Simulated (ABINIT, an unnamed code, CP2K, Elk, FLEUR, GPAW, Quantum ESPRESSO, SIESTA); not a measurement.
**One structure in several programs: Li₂S (Fm-3m, 3 atoms in the cell)**

Self-consistent single point.

```yaml
crystal:
  lattice:
    - [0.00000, 2.83517, 2.83517]
    - [2.83517, 0.00000, 2.83517]
    - [2.83517, 2.83517, 0.00000]
  atoms:
    - { symbol: Li, position: [0.75000, 0.75000, 0.75000] }
    - { symbol: Li, position: [0.25000, 0.25000, 0.25000] }
    - { symbol: S, position: [0.00000, 0.00000, 0.00000] }
```

All programs got the same cell, k-point mesh and kind of occupations (in the unnamed code's words: kpoints.mp_grid.grid = 7 7 7; scf.occupations.method = fermi_dirac; scf.occupations.width = 0.02 eV); potentials, basis and cutoffs are each program's usual ones.

```csv
code,model,pressure (GPa),gap on the mesh (eV),k-points,cutoff
unnamed code,"PBE, default PAW files",0.78,3.531,20,default
Quantum ESPRESSO,"PBE, GBRV 1.5 ultrasoft (PBE) pseudopotentials",0.77,3.532,20,40 Ry
FLEUR,"PBE, all-electron FLAPW (FLEUR), scalar-relativistic valence",–,3.538,20,Kmax 4.4 1/bohr
ABINIT,"PBE, PAW (JTH v2.0 PBE PAW)",0.49,3.526,20,571 eV
Elk,"PBE, all-electron FP-LAPW, Elk's shipped species files, APW+lo basis with extra local orbitals",–,3.483,20,rgkmax 8
SIESTA,"GGA PBE, numerical atomic orbitals DZP, PseudoDojo PBE standard norm-conserving potentials (rewritten from UPF to PSML)",1.44,3.602,172,grid 300 Ry
CP2K,"PBE, GPW, DZVP-MOLOPT-PBE-GTH basis, GTH-PBE potentials (POTENTIAL_UZH)",1.61,3.848,172,grid 400 Ry
GPAW,"PBE, GPAW PAW datasets PBE (gpaw-data 1.0.1)",1.37,3.523,20,550 eV
```

A dash marks a value that a program does not give, or that is left out as unsure.

Gaps are read on the mesh. Another mesh or the band path gives a smaller gap, so these values are not converged in the mesh.

The spread over the programs that give each value: pressure within 1.12 GPa; gap on the mesh within 0.365 eV.

The starting cell comes from a database of computed structures (which also holds hypothetical and non-ambient phases and stackings), without a prior relaxation at this level. On the unnamed code's run: Another mesh or the band path of this cell gives a smaller gap, so this value is not converged in the mesh.

**Question.** Why do the programs differ, and what cannot be compared?

**Answer.** Differences of this kind can come from the potentials, where these differ, and from what each basis and cutoff leave unconverged. The valence holds different numbers of electrons (unnamed code 12, Quantum ESPRESSO 12, FLEUR 8, ABINIT 12, SIESTA 12, CP2K 12, GPAW 8). The zero of total energies and Fermi levels follows the potentials and each program's conventions, so they are not compared here. SIESTA and CP2K use small atom-centred bases, whose incompleteness enters pressures, forces and empty levels differently from a plane-wave cutoff. FLEUR and Elk treat all electrons, but the usual bases taken here (sphere radii, linearisation, local orbitals, empty states) were not tested for convergence, so the values are no reference for the others. The unnamed code's pressure is given at a fixed set of plane waves, as the other plane-wave codes print theirs. The programs reduce the same mesh by symmetry to different extents, which changes the work and not the result. In the gap, CP2K (by 0.319) lies more than 0.12 eV from the median of the plane-wave programs.

Keys are those of the unnamed code.
